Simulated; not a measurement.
The reference is Be₂C (space group Fm-3m, No. 225).

```yaml
crystal:
  lattice:
    - [0.00000, 2.15532, 2.15532]
    - [2.15532, 0.00000, 2.15532]
    - [2.15532, 2.15532, 0.00000]
  atoms:
    - { symbol: Be, position: [0.25000, 0.25000, 0.25000] }
    - { symbol: Be, position: [0.75000, 0.75000, 0.75000] }
    - { symbol: C, position: [0.00000, 0.00000, 0.00000] }
```

Cartesian axes are those of the cell as printed.

All numbers come from DFT with PBEsol, PAW potentials and a 420 eV plane-wave cutoff, no spin-orbit coupling.

One thing is altered: the cell is scaled by 0.9950 in all directions; the atoms relax in the strained cell.

Task: Predict the stress tensor and what it implies for the stiffness.

Result: Stress of the strained cell less that of the base (GPa, compression positive):
```
   3.18    0.00    0.00
   0.00    3.18    0.00
   0.00    0.00    3.18
```

Then B = −ΔP/(ΔV/V₀) with ΔV/V₀ = -0.0149 gives secant stiffness values (nonlinear terms included at this strain): B ≈ 213 GPa.

Whether these cells are dynamically stable was not tested.
